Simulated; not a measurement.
Start of a relaxation of zinc blende ZnTe, (111) cell, strained to CdTe (held in plane at the lattice of CdTe):

```xyz
6
Lattice="4.6810 0.0000 0.0000 -2.3405 4.0539 0.0000 0.0000 0.0000 10.1706" Properties=species:S:1:pos:R:3 pbc="T T T"
Zn     0.0000     0.0000     0.0000
Te     0.0000     0.0000     2.5427
Zn     0.0000     2.7026     3.3902
Te     0.0000     2.7026     5.9329
Zn     2.3405     1.3513     6.7804
Te     2.3405     1.3513     9.3231
```

All values below come from PBE (plane waves to 420 eV, PAW). Scalar-relativistic, without spin–orbit coupling. Its k-point mesh 9×9×3, Fermi–Dirac width 0.01 eV.

Held fixed: cell quantities a, b, angles; free forces relaxed under 0.01 eV/Å.

**Question.** What does it relax into, and how much energy is released?

**Answer.** The energy falls by 0.104 eV, and the end has space group R3m, which the start had and the run cannot lower.

```xyz
6
Lattice="4.6810 0.0000 0.0000 -2.3405 4.0539 0.0000 0.0000 0.0000 10.3210" Properties=species:S:1:pos:R:3 pbc="T T T"
Zn     0.0000     0.0000    -0.0444
Te     0.0000     0.0000     2.6246
Zn     0.0000     2.7026     3.3959
Te     0.0000     2.7026     6.0650
Zn     2.3405     1.3513     6.8363
Te     2.3405     1.3513     9.5053
```
